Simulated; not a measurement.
A structure of (Si,Ge) alloy cell GeSi (diamond start) off equilibrium:

```
CELL_PARAMETERS angstrom
      0.00013     5.61562     5.61604
      5.61562     0.00013     5.61604
      5.61467     5.61467     0.00108
ATOMIC_POSITIONS crystal
  Ge 0.99868 0.99849 0.99780
  Si 0.00460 0.99591 0.50430
  Si 0.00534 0.50392 0.99567
  Ge 0.00691 0.49731 0.49816
  Si 0.50184 0.00319 0.00193
  Si 0.49481 0.00592 0.49576
  Ge 0.49617 0.49616 0.00413
  Ge 0.49413 0.50158 0.50184
  Ge 0.12651 0.12632 0.12720
  Si 0.12909 0.12040 0.62070
  Si 0.12181 0.62316 0.12307
  Si 0.11908 0.63020 0.62924
  Si 0.62108 0.11966 0.12933
  Ge 0.62769 0.11809 0.62684
  Ge 0.62884 0.62883 0.12087
  Ge 0.62342 0.63087 0.62316
```

Method: PBE (plane waves to 420 eV, PAW). Scalar-relativistic, without spin–orbit coupling. Its k-point mesh 4×4×4, Fermi–Dirac width 0.01 eV.

**Question.** What forces act on the atoms (eV/Å, in the order given), and what is the pressure?

**Answer.** 
```
atom      Fx      Fy      Fz
----  ------  ------  ------
Ge1   -0.011   0.012  -0.054
Si2   -0.029  -0.240  -0.020
Si3    0.010  -0.087  -0.295
Ge4    0.067  -0.157  -0.110
Si5   -0.182  -0.097  -0.212
Si6   -0.152   0.263  -0.099
Ge7   -0.036  -0.051   0.018
Ge8    0.025   0.047   0.041
Ge9   -0.012   0.011   0.054
Si10   0.240   0.029   0.020
Si11   0.097   0.182   0.212
Si12  -0.263   0.152   0.099
Si13   0.087  -0.010   0.295
Ge14   0.157  -0.067   0.110
Ge15   0.051   0.036  -0.018
Ge16  -0.047  -0.025  -0.041
```

Pressure: -0.52 GPa.
